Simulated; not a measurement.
A structure of (Ga,Al)2O3 alloy cell Al3Ga5O12 (beta-gallia start) off equilibrium:

```yaml
crystal:
  lattice:
    - [0.00013, -6.05203, -0.00005]
    - [11.90044, -0.00029, -2.92794]
    - [-0.00173, 0.00005, 5.80019]
  atoms:
    - { symbol: Ga, position: [0.99998, 0.08528, 0.79222] }
    - { symbol: Ga, position: [0.50003, 0.08569, 0.79151] }
    - { symbol: Al, position: [0.24757, 0.59601, 0.79880] }
    - { symbol: Ga, position: [0.75249, 0.59449, 0.79784] }
    - { symbol: Al, position: [0.00047, 0.90447, 0.20067] }
    - { symbol: Al, position: [0.49969, 0.90559, 0.19987] }
    - { symbol: Ga, position: [0.24740, 0.41269, 0.20785] }
    - { symbol: Ga, position: [0.75246, 0.41311, 0.20839] }
    - { symbol: Al, position: [0.00097, 0.66378, 0.32353] }
    - { symbol: Ga, position: [0.49842, 0.66276, 0.30911] }
    - { symbol: Ga, position: [0.25016, 0.15135, 0.31285] }
    - { symbol: Ga, position: [0.74988, 0.15101, 0.31368] }
    - { symbol: Ga, position: [0.00058, 0.34407, 0.68398] }
    - { symbol: Ga, position: [0.49907, 0.34586, 0.68563] }
    - { symbol: Al, position: [0.24918, 0.83989, 0.68433] }
    - { symbol: Al, position: [0.75076, 0.84027, 0.68751] }
    - { symbol: O, position: [0.99947, 0.16038, 0.10747] }
    - { symbol: O, position: [0.50055, 0.15974, 0.10732] }
    - { symbol: O, position: [0.23933, 0.66496, 0.10718] }
    - { symbol: O, position: [0.76029, 0.66862, 0.11532] }
    - { symbol: O, position: [0.00027, 0.84024, 0.88932] }
    - { symbol: O, position: [0.49980, 0.83767, 0.88921] }
    - { symbol: O, position: [0.24980, 0.33582, 0.89272] }
    - { symbol: O, position: [0.75004, 0.33859, 0.89220] }
    - { symbol: O, position: [0.99950, 0.16870, 0.55976] }
    - { symbol: O, position: [0.50050, 0.16899, 0.55959] }
    - { symbol: O, position: [0.24090, 0.67798, 0.57482] }
    - { symbol: O, position: [0.75939, 0.68002, 0.56696] }
    - { symbol: O, position: [0.00331, 0.82650, 0.43309] }
    - { symbol: O, position: [0.49740, 0.82932, 0.43702] }
    - { symbol: O, position: [0.25012, 0.32743, 0.43739] }
    - { symbol: O, position: [0.74983, 0.32886, 0.43913] }
    - { symbol: O, position: [0.00012, 0.50537, 0.26248] }
    - { symbol: O, position: [0.49960, 0.50116, 0.26055] }
    - { symbol: O, position: [0.24989, 0.98562, 0.24772] }
    - { symbol: O, position: [0.75030, 0.98496, 0.24795] }
    - { symbol: O, position: [0.00925, 0.50890, 0.74698] }
    - { symbol: O, position: [0.49125, 0.51216, 0.75159] }
    - { symbol: O, position: [0.25013, 0.99599, 0.73855] }
    - { symbol: O, position: [0.74986, 0.99571, 0.73787] }
```

Calculation: PBE (plane waves to 420 eV, PAW). Scalar-relativistic, without spin–orbit coupling. Its k-point mesh 4×2×4, Fermi–Dirac width 0.01 eV.

Q: What forces act on the atoms (eV/Å, in the order given), and what is the pressure?

A: 
| atom | Fx | Fy | Fz |
|---|---|---|---|
| Ga1 | -0.302 | -0.004 | -0.019 |
| Ga2 | -0.311 | 0.009 | -0.019 |
| Al3 | 0.071 | 0.026 | -0.009 |
| Ga4 | 0.042 | -0.030 | -0.048 |
| Al5 | -0.103 | -0.003 | -0.016 |
| Al6 | -0.083 | -0.004 | -0.019 |
| Ga7 | 0.235 | -0.044 | -0.001 |
| Ga8 | 0.235 | 0.057 | 0.017 |
| Al9 | 0.111 | -0.083 | -0.039 |
| Ga10 | 0.109 | 0.026 | 0.122 |
| Ga11 | 0.066 | 0.003 | 0.025 |
| Ga12 | 0.070 | -0.003 | 0.020 |
| Ga13 | -0.047 | -0.010 | -0.016 |
| Ga14 | -0.094 | -0.001 | -0.044 |
| Al15 | -0.061 | 0.036 | 0.059 |
| Al16 | -0.051 | -0.029 | 0.011 |
| O17 | 0.121 | 0.006 | -0.004 |
| O18 | 0.117 | -0.006 | -0.021 |
| O19 | -0.036 | -0.023 | 0.010 |
| O20 | 0.013 | 0.034 | 0.063 |
| O21 | 0.031 | 0.021 | 0.009 |
| O22 | 0.004 | -0.019 | 0.011 |
| O23 | -0.106 | 0.008 | 0.026 |
| O24 | -0.091 | -0.006 | 0.001 |
| O25 | 0.210 | 0.001 | 0.043 |
| O26 | 0.236 | 0.000 | 0.041 |
| O27 | -0.068 | -0.031 | -0.002 |
| O28 | -0.025 | 0.061 | -0.032 |
| O29 | 0.025 | 0.037 | -0.046 |
| O30 | 0.003 | -0.031 | -0.077 |
| O31 | -0.157 | 0.008 | -0.033 |
| O32 | -0.157 | -0.007 | -0.018 |
| O33 | -0.177 | 0.022 | 0.033 |
| O34 | -0.193 | -0.031 | 0.048 |
| O35 | -0.051 | 0.007 | 0.029 |
| O36 | -0.059 | -0.002 | 0.039 |
| O37 | 0.000 | 0.003 | -0.036 |
| O38 | 0.056 | 0.013 | -0.034 |
| O39 | 0.213 | -0.022 | -0.035 |
| O40 | 0.207 | 0.015 | -0.039 |

Pressure: 0.44 GPa.
